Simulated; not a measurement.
# Energy of hypothetical CuPt-type RuAl (space group No. 166) less that of CsCl-type RuAl, by level of theory

No measured value is used here.

```json
[
 {"level (code)": "PBE", "value (meV/atom)": "284"},
 {"level (code)": "PBEsol", "value (meV/atom)": "295"},
 {"level (code)": "PBE-D3(BJ)", "value (meV/atom)": "308"},
 {"level (code)": "r²SCAN", "value (meV/atom)": "328"},
 {"level (code)": "HSE06", "value (meV/atom)": "332"}
]
```

HSE06: hybrids on metals are sensitive to the k mesh and can open a false gap. Values are at the level's own relaxed cell; under HSE06, the CuPt-type phase is at its r²SCAN cell and the CsCl-type phase at its own HSE06 cell. The program's density-functional and Hartree–Fock values are scalar-relativistic unless marked +SOC, with PAW data made under PBE.

The program is a first-principles code.
